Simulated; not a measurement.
Take Ag3SI in the anti-perovskite structure (space group Pm-3m, No. 221; a = 4.8687 Å) as the base.

One thing is altered: a negative pressure, −1 GPa.

Levels (PAW): PBEsol (420 eV, scalar-relativistic without spin-orbit coupling); HSE06 (420 eV, scalar-relativistic without spin-orbit coupling).

The geometry is relaxed with PBEsol.

```
Quantity          Result
---------------  -------
PBEsol band gap  0.67 eV
```

With HSE06 at the same geometry, the band gap grows by 1.12 eV to 1.79 eV.

Single points use the geometry relaxed with PBEsol. The hybrid gap comes from the SCF mesh plus the semilocal run's edge points and a few special points and is an upper bound. Spin-orbit coupling, missing from the scalar runs, can matter with I. Load acts through the strain it causes; cell and atoms are relaxed under it. Stability against distortions was not tested.
